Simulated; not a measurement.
Starting structure for a constructed model of the (0001) surface of 4H silicon carbide, Si-terminated, 2x2 Si adatom at T4 (bottom of the slab: 4 H on 4 bottom sites).

```yaml
crystal:
  lattice:
    - [6.18818, 0.00000, 0.00000]
    - [-3.09409, 5.35912, 0.00000]
    - [0.00000, 0.00000, 27.00000]
  atoms:
    - { symbol: C, position: [0.00000, 0.00000, 0.34110] }
    - { symbol: C, position: [0.50000, 0.00000, 0.34110] }
    - { symbol: C, position: [0.00000, 0.50000, 0.34110] }
    - { symbol: C, position: [0.50000, 0.50000, 0.34110] }
    - { symbol: Si, position: [0.33333, 0.16667, 0.36458] }
    - { symbol: Si, position: [0.83333, 0.16667, 0.36458] }
    - { symbol: Si, position: [0.33333, 0.66667, 0.36458] }
    - { symbol: Si, position: [0.83333, 0.66667, 0.36458] }
    - { symbol: C, position: [0.33333, 0.16667, 0.43513] }
    - { symbol: C, position: [0.83333, 0.16667, 0.43513] }
    - { symbol: C, position: [0.33333, 0.66667, 0.43513] }
    - { symbol: C, position: [0.83333, 0.66667, 0.43513] }
    - { symbol: Si, position: [0.00000, 0.00000, 0.45835] }
    - { symbol: Si, position: [0.50000, 0.00000, 0.45835] }
    - { symbol: Si, position: [0.00000, 0.50000, 0.45835] }
    - { symbol: Si, position: [0.50000, 0.50000, 0.45835] }
    - { symbol: C, position: [0.00000, 0.00000, 0.52867] }
    - { symbol: C, position: [0.50000, 0.00000, 0.52867] }
    - { symbol: C, position: [0.00000, 0.50000, 0.52867] }
    - { symbol: C, position: [0.50000, 0.50000, 0.52867] }
    - { symbol: Si, position: [0.16667, 0.33333, 0.55216] }
    - { symbol: Si, position: [0.66667, 0.33333, 0.55216] }
    - { symbol: Si, position: [0.16667, 0.83333, 0.55216] }
    - { symbol: Si, position: [0.66667, 0.83333, 0.55216] }
    - { symbol: C, position: [0.16667, 0.33333, 0.62270] }
    - { symbol: C, position: [0.66667, 0.33333, 0.62270] }
    - { symbol: C, position: [0.16667, 0.83333, 0.62270] }
    - { symbol: C, position: [0.66667, 0.83333, 0.62270] }
    - { symbol: Si, position: [0.00000, 0.00000, 0.64593] }
    - { symbol: Si, position: [0.50000, 0.00000, 0.64593] }
    - { symbol: Si, position: [0.00000, 0.50000, 0.64593] }
    - { symbol: Si, position: [0.50000, 0.50000, 0.64593] }
    - { symbol: H, position: [0.00000, 0.00000, 0.29924] }
    - { symbol: H, position: [0.50000, 0.00000, 0.29924] }
    - { symbol: H, position: [0.00000, 0.50000, 0.29924] }
    - { symbol: H, position: [0.50000, 0.50000, 0.29924] }
    - { symbol: Si, position: [0.16667, 0.83333, 0.70076] }
```

The numbers are results of PBE (plane waves to 420 eV, PAW), not measurements.

Slab: 37 atoms, 10.8 Å thick at the start with caps and adatoms (thin: gaps and levels are the slab's own); k 5x5x1, smearing 0.025 eV, dipole-corrected; 8 atoms held, the rest relaxed; held to the start's symmetry, so lower structures may exist; no spin, no spin-orbit, no U. Held atoms (counted from 1): 1, 2, 3, 4, 5, 6, 7, 8.

Which atoms move most when this structure relaxes, how far, and what energy is gained?

the energy falls by 0.48 eV. In PBE it lies 0.03 eV a 1x1 cell over the lowest computed structure of the same composition (2x2 Si adatom at H3). Moves over a fifth of the largest (Å, atoms counted from 1):

```
atom     Δx     Δy     Δz
----  -----  -----  -----
Si32   0.00   0.00   0.31
C27    0.00   0.00  -0.10
Si23   0.00   0.00  -0.08
Si29  -0.01   0.01  -0.07
Si30   0.01   0.01  -0.07
Si31   0.00  -0.01  -0.07
```

Path of the relaxation:

| step | E − E_final (eV) |
|---|---|
| 1 | 0.481 |
| 2 | 0.131 |
| 3 | 0.008 |
| 4 | 0.001 |
| 5 | 0.000 |
| 6 | 0.000 |
